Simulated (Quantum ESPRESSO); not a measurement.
**Convergence series on Y (P1, 4 atoms in the cell)**

```yaml
crystal:
  lattice:
    - [3.62122, 0.00000, 0.00000]
    - [-1.81061, 3.13607, 0.00000]
    - [0.00000, 0.00000, 11.65131]
  atoms:
    - { symbol: Y, position: [0.99357, 0.00837, 0.00340] }
    - { symbol: Y, position: [0.97767, 0.97927, 0.50109] }
    - { symbol: Y, position: [0.32607, 0.65638, 0.24294] }
    - { symbol: Y, position: [0.70269, 0.35598, 0.75257] }
```

Method: PBE, GBRV 1.5 ultrasoft (PBE) pseudopotentials (plane waves; Quantum ESPRESSO).

The starting cell was generated: these elements placed on a structure prototype, without a prior relaxation; it need not be a known phase or ordering of this composition. Its atoms were displaced at random from the sites of space group no. 194.

Held fixed: ecutwfc = 40 Ry; ecutrho = 320 Ry; occupations = smearing; smearing = fermi-dirac; degauss = 0.0073499 Ry; potentials = {Y: y_pbe_v1.4.uspp.F.UPF}; conv_thr = 1e-10 Ry.

ΔF is the free energy per atom less that of the last row (automatic 6 6 2 0 0 0).

The series runs over K_POINTS = automatic 1 1 1 0 0 0; automatic 2 2 1 0 0 0; automatic 3 3 1 0 0 0; automatic 4 4 1 0 0 0; automatic 5 5 2 0 0 0; automatic 6 6 2 0 0 0.

**Question.** From which setting on does the pressure stay within 0.5 GPa of the last one?

**Answer.** From K_POINTS = automatic 5 5 2 0 0 0 on; the one before it is off by 0.78 GPa. Only the last setting checks this, so the series should go further.

```csv
K_POINTS,ΔF (meV/atom),pressure (GPa),largest force (eV/Å),k-points,plane waves
automatic 1 1 1 0 0 0,-1476.4,12.95,1.072,1,3777
automatic 2 2 1 0 0 0,-517.4,-6.99,0.485,4,3830
automatic 3 3 1 0 0 0,59.7,-0.71,0.463,5,3831
automatic 4 4 1 0 0 0,12.5,0.17,0.354,10,3830
automatic 5 5 2 0 0 0,11.4,-0.39,0.354,26,3838
automatic 6 6 2 0 0 0,0.00,-0.62,0.372,40,3840
```
